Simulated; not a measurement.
Start from MgS in the rock salt structure (space group Fm-3m, No. 225; a = 5.155 Å). Axes: x, y, z lie along the cube axes.

Computed with PBE-D3(BJ), no spin-orbit coupling.

Strains are applied to the cell and any free atomic positions relax; under biaxial strain the out-of-plane vector relaxes too; under stress the whole cell relaxes.

One change was made to it. Results:

The electron mass changes from 0.53 mₑ along k, 0.29 mₑ across (at X) to 0.51 mₑ along k, 0.30 mₑ across (at X); the smallest direct gap decreases by 0.39 eV (3.95 eV → 3.56 eV).

Task: What was done to the base?
A) uniaxial stress, 3 GPa tension along z
B) biaxial strain +0.36 %, plane normal [001], relaxed out of plane
C) uniaxial strain ε_xx = +3.71 %
D) isotropic strain +2.06 %

Result: C, uniaxial strain ε_xx = +3.71 %. For comparison, the smallest direct gap in the other runs: biaxial strain +0.36 %, plane normal [001], relaxed out of plane gives 3.89 eV; isotropic strain +2.06 % gives 3.47 eV; uniaxial stress, 3 GPa tension along z gives 3.76 eV.

Masses are band curvatures over ±0.01 Å⁻¹ around the edge. Along k means along the line from Γ to the band edge. Stability under load was not tested beyond the relaxation. The base started in Pnma and relaxed to Fm-3m at this level.
